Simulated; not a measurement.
Consider a periodic stack without vacuum, fcc Al (1 1 1) on wurtzite GaN (0 0 1), 1 As added to 3 surface sites at each interface (film strained to the substrate, faces as cut): substrate slab Ga18N18, film Al16As2, surface cells [[-1, 1], [-1, -2]] and [[0, -2], [2, 0]], film strained by -2.5 and -2.5 %, faces Ga/N and Al/Al as cut (like faces can put a slab off its formula). Its start:

```
CELL_PARAMETERS angstrom
      5.57456     0.00000     0.00575
     -2.78728     4.82771     0.00073
      0.95982    -1.85543    29.04842
ATOMIC_POSITIONS crystal
  Ga 0.95748 0.23445 0.03333
  Ga 0.39703 0.12161 0.03209
  Ga 0.66345 0.67888 0.02952
  Ga 0.33734 0.38339 0.12563
  Ga 0.66858 0.04751 0.12564
  Ga 0.00543 0.71559 0.12422
  N  0.00198 0.37045 0.10466
  N  0.33915 0.04460 0.10437
  N  0.67071 0.70745 0.10371
  N  0.33859 0.40815 0.19311
  N  0.67098 0.07346 0.19311
  N  0.00485 0.74067 0.19234
  Ga 0.00496 0.41680 0.21504
  Ga 0.33723 0.08151 0.21511
  Ga 0.67310 0.74918 0.21521
  Ga 0.33868 0.44869 0.30485
  Ga 0.67220 0.11568 0.30482
  Ga 0.00548 0.78211 0.30497
  N  0.00528 0.44070 0.28234
  N  0.33827 0.10679 0.28240
  N  0.67230 0.77379 0.28245
  N  0.33897 0.47344 0.37218
  N  0.67259 0.14099 0.37215
  N  0.00521 0.80704 0.37223
  Ga 0.00640 0.48284 0.39458
  Ga 0.33895 0.14826 0.39461
  Ga 0.67195 0.81580 0.39452
  Ga 0.34079 0.51629 0.48391
  Ga 0.67260 0.18613 0.48426
  Ga 0.00328 0.84884 0.48452
  N  0.00828 0.51059 0.46192
  N  0.33766 0.17155 0.46182
  N  0.67053 0.84288 0.46182
  N  0.35018 0.50269 0.55078
  N  0.71065 0.26550 0.55165
  N  0.95219 0.86919 0.55151
  Al 0.00777 0.72528 0.65220
  Al 0.44326 0.63120 0.65098
  Al 0.00503 0.22145 0.56921
  Al 0.54929 0.17360 0.65355
  Al 0.32750 0.38031 0.73118
  Al 0.84420 0.41078 0.73367
  Al 0.32652 0.89024 0.73544
  Al 0.81862 0.90553 0.72578
  Al 0.66374 0.09108 0.81487
  Al 0.14853 0.08655 0.81372
  Al 0.66046 0.59417 0.81148
  Al 0.16351 0.59657 0.82327
  Al 0.97846 0.79728 0.90072
  Al 0.49844 0.79930 0.90358
  Al 0.97932 0.27854 0.90217
  Al 0.48559 0.28994 0.88967
  As 0.67191 0.55755 0.57500
  As 0.14502 0.65388 0.96947
```

The start was prepared with a machine-learned potential, and the result is one local minimum, with the in-plane cell held and forces under 0.04 eV/Å; the film can end far from its bulk form.

Level of theory: PBE (plane waves to 420 eV, PAW). Scalar-relativistic, without spin–orbit coupling; the runs are not spin-polarised; PBE gaps are too small against experiment. Its k-point mesh 6×6×1, Fermi–Dirac width 0.05 eV.

Task: Predict the relaxed interface.

Result: 
- interface area = 26.9 Å²
- period = 28.73 Å
- gaps between the outermost planes at the two interfaces = 0.66 and 1.27 Å
- Al–N contacts across the interfaces within 1.22 times the sum of covalent radii = 6, mean 1.99 Å
- As–N contacts across the interfaces within 1.22 times the sum of covalent radii = 3, mean 2.03 Å
- As–Ga contacts across the interfaces within 1.22 times the sum of covalent radii = 2, mean 2.54 Å
- estimate of the barrier = withheld, since the two interfaces are unlike
- slope of the mean potential energy in the substrate = -6.6 MV/cm × e
